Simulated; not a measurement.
Base system: PdCl₂ in the fluorite structure (space group Fm-3m, No. 225; a = 6.166 Å; ferromagnetic; a hypothetical phase, not in the database extracts checked; relaxed with 0.1 eV smearing). Axes: x, y, z lie along the cube axes.

The values are results of PBEsol, without spin-orbit coupling, not measurements.

Strains are applied to the cell and any free atomic positions relax.

One change was made to it. Results:

```json
[
 {"quantity": "pressure", "base": "0.0 GPa", "after": "-5.3 GPa"},
 {"quantity": "largest site moment", "base": "0.95 μB", "after": "1.03 μB"},
 {"quantity": "energy relative to the base (free energy F)", "base": "0 meV/atom", "after": "+36 meV/atom"}
]
```

What was done to the base?
A. isotropic strain −1.20 %
B. uniaxial strain ε_zz = −3.02 %
C. isotropic strain +3.25 %
D. isotropic strain +1.12 %
E. uniaxial strain ε_zz = +3.08 %

C, isotropic strain +3.25 %. For comparison, the energy relative to the base in the other runs: uniaxial strain ε_zz = +3.08 % gives +7.5 meV/atom; uniaxial strain ε_zz = −3.02 % gives +8.1 meV/atom; isotropic strain +1.12 % gives +4.6 meV/atom; isotropic strain −1.20 % gives +5.8 meV/atom.

The magnetic state is the one reached from the starting moments; the real material's order can differ, and small cells can't hold many antiferromagnetic ones. Stability against distortions was not tested. No Hubbard U is applied, and correlation can decide whether such a compound is a metal.
